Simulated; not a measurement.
A structure of (Rh,Ir) alloy cell Ir3Rh (face-centred cubic start) off equilibrium:

```xyz
16
Lattice="3.8705 3.8710 3.8710 3.8705 -3.8711 3.8711 3.8705 -3.8710 -3.8710" Properties=species:S:1:pos:R:3 pbc="T T T"
Ir     5.8058    -5.7986     0.0083
Ir     3.8705    -1.9278    -1.9278
Ir     3.8896    -3.8619     0.0093
Ir     5.8058    -1.9426    -0.0263
Ir     5.8058    -3.8974     1.9285
Rh     7.7603    -1.9441     1.9270
Ir     1.9353    -1.9266    -0.0090
Ir     3.8705    -0.0102    -0.0102
Rh     3.8513    -1.9441     1.9270
Rh     5.8058     0.0308     1.9256
Rh     5.8058    -1.9456     3.9020
Ir     0.0000    -0.0102    -0.0102
Ir     1.9353     0.0082     1.9435
Ir     3.8705     1.9432     1.9432
Ir     3.8515     0.0091     3.8803
Ir     5.8058    -0.0091     5.8155
```

Computed with PBE (plane waves to 420 eV, PAW). Spin–orbit coupling is left out. Its k-point mesh 6×6×6, Fermi–Dirac width 0.05 eV.

What forces act on the atoms (eV/Å, in the order given), and what is the pressure?


```csv
atom,Fx,Fy,Fz
Ir1,0.000,-0.140,-0.155
Ir2,0.000,-0.120,-0.120
Ir3,-0.282,-0.105,-0.105
Ir4,0.000,0.122,0.345
Ir5,0.000,0.345,0.122
Rh6,-0.196,0.110,0.110
Ir7,0.000,-0.151,0.130
Ir8,0.000,0.152,0.152
Rh9,0.196,0.110,0.110
Rh10,0.000,-0.341,0.117
Rh11,0.000,0.117,-0.341
Ir12,0.000,0.152,0.152
Ir13,0.000,-0.155,-0.140
Ir14,0.000,-0.120,-0.120
Ir15,0.282,-0.105,-0.105
Ir16,0.000,0.130,-0.151
```

Pressure: -2.46 GPa.
